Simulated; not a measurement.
GeSe2: pressure 1.5 GPa

Take GeSe2 (space group P2_1/c, No. 14; a = 6.513 Å, b = 5.601 Å, c = 7.520 Å, α = γ = 90.00°, β = 91.50°; a model cell, its experimental status unchecked) as the base.

Perturbation: a hydrostatic pressure of 1.5 GPa.

Computed with PBEsol/PAW, no SOC. Γ-centred 6×7×5 mesh, Fermi–Dirac width 0.05 eV.

```csv
quantity,base,changed,shift
volume per atom,22.85 Å³,22.10 Å³,-0.75 Å³
density,5.58 g/cm³,5.77 g/cm³,+0.19 g/cm³
shortest interatomic distance,2.411 Å,2.428 Å,+0.017 Å
enthalpy H = E + PV relative to the base's energy,–,+0.21 eV/atom,–
band gap,zero,zero,–
```

Final structure:

```
CELL_PARAMETERS angstrom
      6.39865     0.00000    -0.03009
      0.00000     5.58186     0.00000
     -0.22775     0.00000     7.42760
ATOMIC_POSITIONS crystal
  Ge 0.24263 0.54646 0.64604
  Ge 0.75737 0.04646 0.85396
  Ge 0.75737 0.45354 0.35396
  Ge 0.24263 0.95354 0.14604
  Se 0.13992 0.93033 0.79704
  Se 0.86008 0.43033 0.70296
  Se 0.86008 0.06967 0.20296
  Se 0.13992 0.56967 0.29704
  Se 0.40677 0.32831 0.93697
  Se 0.59323 0.82831 0.56303
  Se 0.59323 0.67169 0.06303
  Se 0.40677 0.17169 0.43697
```

Load acts through the strain it causes; cell and atoms are relaxed under it. Whether these cells are dynamically stable was not tested. All final runs are without spin polarisation.
